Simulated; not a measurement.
Start of a relaxation of (Ga,Si)(P,Si) alloy cell Ga7P7Si2 (zinc blende start), prepared with a machine-learned potential:

```
CELL_PARAMETERS angstrom
     -5.50296     5.50231     5.50312
      5.50233    -5.50248     5.50266
      5.50297     5.50249    -5.50329
ATOMIC_POSITIONS crystal
  Ga 0.99997 0.24916 0.75065
  Ga 0.00183 0.50066 0.50251
  Ga 0.99942 0.75270 0.24949
  Ga 0.24945 0.00053 0.75000
  Ga 0.99857 0.99942 0.99900
  Si 0.25010 0.25152 0.50309
  Si 0.25480 0.50326 0.25096
  Ga 0.49747 0.74783 0.74836
  Ga 0.25041 0.75069 0.00101
  Ga 0.49976 0.00095 0.49891
  Ga 0.50100 0.25017 0.25099
  Ga 0.74921 0.49862 0.74904
  Ga 0.49988 0.49935 0.00025
  Ga 0.75013 0.74959 0.49917
  Ga 0.74988 0.99912 0.24932
  Ga 0.74790 0.24760 0.99721
  P  0.25162 0.50121 0.00789
  P  0.25066 0.75076 0.75169
  P  0.25135 0.01145 0.50273
  P  0.49930 0.24915 0.99841
  Si 0.25055 0.25792 0.25715
  P  0.49083 0.49126 0.74322
  P  0.49321 0.74412 0.49221
  P  0.74638 0.99628 0.99691
  P  0.50137 0.99959 0.25030
  P  0.74905 0.24845 0.74786
  P  0.75168 0.50051 0.50155
  P  0.99852 0.74910 0.99814
  P  0.74891 0.75031 0.24929
  P  0.99858 0.99895 0.74825
  P  0.00901 0.24891 0.50349
  Si 0.00923 0.50089 0.25094
```

The numbers are results of PBE (plane waves to 420 eV, PAW), not measurements. Spin–orbit coupling is left out. Its k-point mesh 3×3×3, Fermi–Dirac width 0.01 eV.

Held fixed: nothing of the cell; free forces relaxed under 0.03 eV/Å.

Q: What does it relax into, and how much energy is released?

A: The energy falls by 0.104 eV, and the end has space group P1.

```
CELL_PARAMETERS angstrom
     -5.50487     5.50524     5.49907
      5.50428    -5.50533     5.49858
      5.50388     5.50435    -5.49917
ATOMIC_POSITIONS crystal
  Ga 0.00032 0.24723 0.75430
  Ga 0.00684 0.50199 0.49997
  Ga 0.00046 0.75143 0.24774
  Ga 0.24930 0.00279 0.75231
  Ga 0.99857 0.00232 0.00164
  Si 0.25003 0.25379 0.50283
  Si 0.25203 0.50318 0.25330
  Ga 0.49201 0.74487 0.74496
  Ga 0.24953 0.75289 0.00386
  Ga 0.49842 0.00257 0.49599
  Ga 0.50165 0.25227 0.25272
  Ga 0.74878 0.49643 0.74647
  Ga 0.49974 0.49654 0.00279
  Ga 0.74949 0.74602 0.49638
  Ga 0.75113 0.99793 0.24703
  Ga 0.75413 0.25010 0.00052
  P  0.25199 0.50144 0.00948
  P  0.24911 0.75123 0.75321
  P  0.24906 0.01101 0.50069
  P  0.50221 0.24816 0.00053
  Si 0.25190 0.25600 0.25558
  P  0.49158 0.49230 0.74584
  P  0.49434 0.74644 0.49266
  P  0.74327 0.99272 0.99215
  P  0.50362 0.00212 0.24987
  P  0.74789 0.24624 0.74658
  P  0.75501 0.49872 0.50049
  P  0.99595 0.75067 0.99677
  P  0.74994 0.74968 0.24785
  P  0.99623 0.99628 0.74877
  P  0.00843 0.25053 0.50632
  Si 0.00704 0.50412 0.25041
```
